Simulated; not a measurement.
Surface dipole of O on the unreconstructed (111) surface of fcc Ir against coverage, at the site 'hollow Ir-Ir-Ir over Ir at depth 4.4 Å', the lowest in the largest cell among the sites where it stayed whole and in place in three cells or more (slabs this thin don't tell apart sites within some 0.05 eV). Each cell holds one O; the change of the work function counts from the clean slab in the same cell, the adsorption energy from ½ O2(g) (no zero-point or thermal terms).

The numbers are results of PBE (plane waves to 420 eV, PAW), not measurements.

Slabs of 4 planes (6.6 Å), the lower half held, dipole-corrected, Fermi-Dirac smearing 0.1 eV, no spin-orbit coupling.

```csv
area an adsorbate A (Å²),k-mesh,Δφ (eV),E_ads (eV),height (Å),moment of the cell (μB)
26.0,6x6,0.16,-1.65,1.24,no spin
13.0,6x12,0.47,-1.50,1.26,no spin
6.5,12x12,0.62,-0.90,1.26,no spin
```

### Question
Work out the dipole that each adsorbate adds along the outward normal, from the Helmholtz relation, and say how it changes with coverage.

### Answer
A sheet of dipoles p at n = 1/A per area shifts the vacuum level, Δφ = −e n p/ε₀, so p = −ε₀ A Δφ/e with ε₀ = 0.005526 e/(V·Å) and 1 e·Å = 4.803 D. A = 26.0 Å²: p = -0.023 e·Å = -0.11 D. A = 13.0 Å²: p = -0.034 e·Å = -0.16 D. A = 6.5 Å²: p = -0.022 e·Å = -0.11 D. The dipole points into the surface at all three coverages (positive end inward, raising the work function). Its size doesn't change steadily: it is largest at the middle coverage (0.16 D) and about the same in the thinnest and the densest layer (0.11 D).

Topping's model of dipoles that weaken each other is not fitted: it wants three cells n × n with a clear dipole that keeps its sign and shrinks with coverage.

Binding. From the thinnest to the densest layer E_ads moves by 0.75 eV: binding is weaker in the densest layer. The k-meshes have the same density in all three cells, but the slabs are thin, which leaves some hundredths of an eV open. The clean host was not checked against rearrangement.
